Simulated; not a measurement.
Take MgTe in the wurtzite structure (space group P6_3mc, No. 186; a = 4.608 Å, c = 7.501 Å) as the base.

Levels (PAW): PBE (420 eV, scalar-relativistic without spin-orbit coupling); r2SCAN (500 eV, no spin-orbit coupling); HSE06 (420 eV, without spin-orbit coupling); PBE+SOC (420 eV, with spin-orbit coupling).

One geometry, relaxed with PBE, under each level:

Notes on the quantities. electron mass: principal values.

The valence-band top lists the three highest levels at Γ (Kramers pairs under SOC), from the VBM. The level at -0.50 eV under SOC is not the split-off band: it comes from a lower pair of valence levels, which lies about 0.5 eV below the top even without SOC (-0.52 eV in HSE06).

| level | band gap | lowest conduction level above the VBM at special points | valence-band top at Γ | electron mass | pressure |
|---|---|---|---|---|---|
| PBE | 2.37 eV | Γ 2.37 eV; M 3.19 eV; L 3.22 eV; A 3.39 eV | 0.00, -0.01, -0.01 eV | – | 0.0 kbar |
| r2SCAN | 3.06 eV | Γ 3.06 eV; M 3.64 eV; L 3.70 eV; A 4.02 eV | – | – | -7.1 kbar |
| HSE06 | 3.22 eV | Γ 3.22 eV; M 3.94 eV; L 4.00 eV | – | – | – |
| PBE+SOC | 2.11 eV | Γ 2.11 eV; M 2.92 eV; L 2.96 eV; A 3.13 eV | 0.00, 0.00, -0.50 eV | 0.16, 0.17, 0.17 mₑ | 0.2 kbar |

The other levels were not relaxed again; they use the same geometry. HSE06 gaps are upper bounds (no full band path). Differences between runs with and without spin-orbit coupling are approximate. Spin-orbit coupling is missing from the scalar runs, and it is large for Te. Effective masses come from finite differences of ±0.01 Å⁻¹. Relaxations can't break the symmetry they start with, and stability was not tested.
